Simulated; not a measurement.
Base system: Al$_{2}$Se$_{3}$ (space group Cc, No. 9).

```
CELL_PARAMETERS angstrom
      5.83455    -3.35110     0.00000
      5.83455     3.35110     0.00000
     -3.77472     0.00000     6.27596
ATOMIC_POSITIONS crystal
  Al 0.55463 0.36299 0.87214
  Al 0.36299 0.55463 0.37214
  Al 0.86635 0.73383 0.88449
  Al 0.73383 0.86635 0.38449
  Se 0.92313 0.09141 0.01245
  Se 0.09141 0.92313 0.51245
  Se 0.24155 0.40361 0.98513
  Se 0.40361 0.24155 0.48513
  Se 0.56088 0.76180 0.99579
  Se 0.76180 0.56088 0.49579
```

Cartesian axes are those of the cell as printed.

All numbers come from PBEsol (plane waves to 420 eV, PAW, scalar-relativistic without spin-orbit coupling).

For the base:

| Property | Value |
|---|---|
| Shortest interatomic distance | 2.319 Å |
| Pressure | 0.00 GPa |

Modification: biaxial strain −1.24 %, plane normal [001], relaxed out of plane (Cartesian); in-plane vectors clamped, the third vector and the atoms free.

Estimate the effect on the energy relative to the base.

The energy increases by 1.6 meV/atom.

What does the calculation give for the shortest interatomic distance after the change?

The shortest interatomic distance decreases by 0.005 Å, from 2.319 Å to 2.314 Å.

What happens to the electron mass?

The electron mass comes out as 0.15 mₑ out of plane, 0.20 mₑ in plane (at Γ).

What happens to the pressure?

The pressure (mean of the normal stresses, compression positive) goes from zero to 0.61 GPa.

The levels and masses belong to the bands next to the band gap. Effective masses come from finite differences of ±0.01 Å⁻¹. No phonon test of stability was made.

The program is a first-principles code.
